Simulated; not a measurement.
Pressure series in CaAlSiH

The parent structure is CaAlSiH (space group P3m1, No. 156; a = 4.1259 Å, c = 4.7313 Å; a cell from a computed database, its experimental status unchecked).

Cell and atoms are relaxed at each pressure.

Levels (PAW): r2SCAN (500 eV, without spin-orbit coupling); HSE06 (420 eV, no SOC).

Band gaps by level, all at the geometries relaxed with r2SCAN:

| case | r2SCAN | HSE06 |
|---|---|---|
| base | 0.64 eV | 0.89 eV |
| pressure −2 GPa | 0.70 eV | [?] |
| pressure 0.3 GPa | 0.63 eV | 0.88 eV |
| pressure 0.7 GPa | 0.62 eV | 0.86 eV |
| pressure 1.5 GPa | 0.59 eV | [?] |
| pressure 3 GPa | 0.56 eV | 0.80 eV |
| pressure 5 GPa | 0.51 eV | [?] |
| pressure 10 GPa | 0.32 eV | 0.54 eV |

### Question
Complete the table.

### Answer

- pressure −2 GPa, HSE06: 0.96 eV
- pressure 1.5 GPa, HSE06: 0.84 eV
- pressure 5 GPa, HSE06: 0.74 eV

Single points use the geometry relaxed with r2SCAN. HSE06 was sampled on its mesh, a few special points and the semilocal edge points, so its gap is an upper bound. Load acts through the strain it causes; cell and atoms are relaxed under it. Stability against distortions was not tested. No other phases were tried under pressure.
